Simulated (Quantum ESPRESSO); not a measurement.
# Quantum ESPRESSO run on a (001) slab of Te (cut from a parent of space group no. 152; 3 atoms in the cell): self-consistent single point

Level of theory: LDA (PZ), GBRV 1.5 ultrasoft (LDA) pseudopotentials (plane waves; Quantum ESPRESSO 7.5).

Input as run:

```fortran
&control
   calculation = 'scf',
   outdir = './work',
   pseudo_dir = './',
   verbosity = 'high',
   tprnfor = .true.,
   tstress = .true.,
/
&system
   ibrav = 0,
   nat = 3,
   ntyp = 1,
   ecutwfc = 40,
   ecutrho = 200,
   occupations = 'smearing',
   smearing = 'fermi-dirac',
   degauss = 0.00147,
/
&electrons
   conv_thr = 1.0d-9,
   mixing_beta = 0.3,
/
ATOMIC_SPECIES
Te   127.6000  te_lda_v1.uspp.F.UPF
ATOMIC_POSITIONS crystal
Te    0.00000000    0.26300000    0.50000000
Te    0.73700000    0.73700000    0.60967100
Te    0.26300000    0.00000000    0.39032900
K_POINTS automatic
3 3 1  0 0 0
CELL_PARAMETERS angstrom
   4.43770003    -0.00000002     0.00000000
  -2.21885003     3.84316098     0.00000000
   0.00000000     0.00000000    17.93359500
```

Output (repeated stretches shortened):

```
     Message from routine setup:
     using ibrav=0 with symmetry is DISCOURAGED, use correct ibrav instead
     G-vector sticks info
     --------------------
     sticks:   dense  smooth     PW     G-vecs:    dense   smooth      PW
     Sum         955     769    223                98439    70505   10987

     bravais-lattice index     =            0
     lattice parameter (alat)  =       8.3860  a.u.
     unit-cell volume          =    2064.0037 (a.u.)^3
     number of atoms/cell      =            3
     number of atomic types    =            1
     number of electrons       =        18.00
     number of Kohn-Sham states=           13
     kinetic-energy cutoff     =      40.0000  Ry
     charge density cutoff     =     200.0000  Ry
     scf convergence threshold =      1.0E-09
     mixing beta               =       0.3000
     number of iterations used =            8  plain     mixing
     Exchange-correlation= SLA  PZ   NOGX NOGC
                           (   1   1   0   0   0   0   0)

     crystal axes: (cart. coord. in units of alat)
               a(1) = (   1.000000  -0.000000   0.000000 )
               a(2) = (  -0.500000   0.866025   0.000000 )
               a(3) = (   0.000000   0.000000   4.041191 )

     reciprocal axes: (cart. coord. in units 2 pi/alat)
               b(1) = (  1.000000  0.577350 -0.000000 )
               b(2) = (  0.000000  1.154701 -0.000000 )
               b(3) = ( -0.000000 -0.000000  0.247452 )

     ./te_lda_v1.uspp.F.UPF
     Pseudo is Ultrasoft + core correction, Zval =  6.0
     Using radial grid of  891 points,  5 beta functions with:
     Q(r) pseudized with  6 coefficients,  rinner =    1.800   1.800   1.800
                                                       1.800   1.800

     atomic species   valence    mass     pseudopotential
     Te                6.00   127.60000     Te( 1.00)

      2 Sym. Ops. (no inversion) found

   Cartesian axes

     site n.     atom                  positions (alat units)
         1        Te     tau(   1) = (  -0.1315000   0.2277647   2.0205957  )
         2        Te     tau(   2) = (   0.3685000   0.6382607   2.4637972  )
         3        Te     tau(   3) = (   0.2630000  -0.0000000   1.5773942  )

   Crystallographic axes

     site n.     atom                  positions (cryst. coord.)
         1        Te     tau(   1) = (  0.0000000  0.2630000  0.5000000  )
         2        Te     tau(   2) = (  0.7370000  0.7370000  0.6096710  )
         3        Te     tau(   3) = (  0.2630000  0.0000000  0.3903290  )

     number of k points=     4  Fermi-Dirac smearing, width (Ry)=  0.0015
                       cart. coord. in units 2pi/alat
        k(    1) = (   0.0000000   0.0000000   0.0000000), wk =   0.2222222
        k(    2) = (   0.0000000   0.3849002   0.0000000), wk =   0.8888889
        k(    3) = (   0.3333333   0.5773503   0.0000000), wk =   0.4444444
        k(    4) = (   0.3333333   0.1924501   0.0000000), wk =   0.4444444

     Dense  grid:    98439 G-vectors     FFT dimensions: (  40,  40, 160)

     Smooth grid:    70505 G-vectors     FFT dimensions: (  36,  36, 144)

     Initial potential from superposition of free atoms

     starting charge      17.9994, renormalised to      18.0000

     negative rho (up, down):  5.727E-05 0.000E+00

     Self-consistent Calculation

     iteration #  1     ecut=    40.00 Ry     beta= 0.30
     Davidson diagonalization with overlap

---- Real-time Memory Report at c_bands before calling an iterative solver
           235 MiB given to the printing process from OS
            65 MiB allocation reported by mallinfo(arena+hblkhd)
------------------
     ethr =  1.00E-02,  avg # of iterations =  5.2

     Threshold (ethr) on eigenvalues was too large:
     Diagonalizing with lowered threshold

     Davidson diagonalization with overlap

---- Real-time Memory Report at c_bands before calling an iterative solver
           253 MiB given to the printing process from OS
            91 MiB allocation reported by mallinfo(arena+hblkhd)
------------------
     ethr =  3.60E-04,  avg # of iterations =  3.0

     negative rho (up, down):  5.061E-05 0.000E+00

     total energy              =     -79.51392676 Ry
     estimated scf accuracy    <       0.06196618 Ry

     iteration #  2     ecut=    40.00 Ry     beta= 0.30
     Davidson diagonalization with overlap

---- Real-time Memory Report at c_bands before calling an iterative solver
           267 MiB given to the printing process from OS
           105 MiB allocation reported by mallinfo(arena+hblkhd)
------------------
     ethr =  3.44E-04,  avg # of iterations =  1.5

     negative rho (up, down):  4.730E-05 0.000E+00

     total energy              =     -79.52313870 Ry
     estimated scf accuracy    <       0.01679624 Ry

     iteration #  3     ecut=    40.00 Ry     beta= 0.30
     Davidson diagonalization with overlap

---- Real-time Memory Report at c_bands before calling an iterative solver
           269 MiB given to the printing process from OS
           107 MiB allocation reported by mallinfo(arena+hblkhd)
------------------
     ethr =  9.33E-05,  avg # of iterations =  4.0

     negative rho (up, down):  4.244E-05 0.000E+00

     total energy              =     -79.52335292 Ry
     estimated scf accuracy    <       0.00411266 Ry

   [... 7 blocks of this kind left out ...]

     iteration # 11     ecut=    40.00 Ry     beta= 0.30
     Davidson diagonalization with overlap

---- Real-time Memory Report at c_bands before calling an iterative solver
           284 MiB given to the printing process from OS
           122 MiB allocation reported by mallinfo(arena+hblkhd)
------------------
     ethr =  1.06E-10,  avg # of iterations =  2.2

     negative rho (up, down):  3.821E-05 0.000E+00

     total energy              =     -79.52405339 Ry
     estimated scf accuracy    <       0.00000002 Ry

     iteration # 12     ecut=    40.00 Ry     beta= 0.30
     Davidson diagonalization with overlap

---- Real-time Memory Report at c_bands before calling an iterative solver
           284 MiB given to the printing process from OS
           122 MiB allocation reported by mallinfo(arena+hblkhd)
------------------
     ethr =  8.95E-11,  avg # of iterations =  2.0

     negative rho (up, down):  3.808E-05 0.000E+00

     End of self-consistent calculation

          k = 0.0000 0.0000 0.0000 (  8859 PWs)   bands (ev):

   -14.6282 -12.4673 -10.6059  -4.6613  -4.2241  -3.1423  -2.6901  -1.9632
    -1.9470  -1.7287  -0.4277  -0.2762   2.6627

     occupation numbers
     1.0000   1.0000   1.0000   1.0000   1.0000   1.0000   1.0000   0.9984
     0.9965   0.0051   0.0000   0.0000   0.0000

          k = 0.0000 0.3849 0.0000 (  8796 PWs)   bands (ev):

   -14.0483 -12.1606 -11.2247  -5.8076  -5.2081  -4.1925  -2.9617  -2.7268
    -2.2401  -1.2121   0.1735   0.4808   2.6513

     occupation numbers
     1.0000   1.0000   1.0000   1.0000   1.0000   1.0000   1.0000   1.0000
     1.0000   0.0000   0.0000   0.0000   0.0000

   [... 2 blocks of this kind left out ...]

     the Fermi energy is    -1.8341 ev

!    total energy              =     -79.52405340 Ry
     estimated scf accuracy    <          4.2E-10 Ry
     smearing contrib. (-TS)   =      -0.00002196 Ry
     internal energy E=F+TS    =     -79.52403144 Ry

     The total energy is F=E-TS. E is the sum of the following terms:
     one-electron contribution =    -161.83038764 Ry
     hartree contribution      =      84.44185784 Ry
     xc contribution           =     -42.87594682 Ry
     ewald contribution        =      40.74044518 Ry

     convergence has been achieved in  12 iterations

     negative rho (up, down):  3.808E-05 0.000E+00

     Forces acting on atoms (cartesian axes, Ry/au):

     atom    1 type  1   force =    -0.00251266    0.00435205    0.00000000
     atom    2 type  1   force =    -0.00854287   -0.00783359   -0.03909407
     atom    3 type  1   force =     0.01105552    0.00348154    0.03909407

     Total force =     0.057885     Total SCF correction =     0.000010

     negative rho (up, down):  3.808E-05 0.000E+00
          total   stress  (Ry/bohr**3)                   (kbar)     P=      -19.81
  -0.00013175  -0.00000048  -0.00003526          -19.38       -0.07       -5.19
  -0.00000048  -0.00013119  -0.00002035           -0.07      -19.30       -2.99
  -0.00003526  -0.00002035  -0.00014112           -5.19       -2.99      -20.76

   JOB DONE.
```

The run converged in 12 iterations.

The starting cell has typed, rounded lattice constants, without a prior relaxation at this level. The slab is cut from that crystal, and its faces are unrelaxed. Its lattice was rescaled by up to half a per cent. Spin polarisation is off, though cut faces can carry moments; a gap of a slab can lie between surface states. Forces in this geometry exceed 1 eV/Å.

Cost on one core of a shared machine: roughly 40 s.
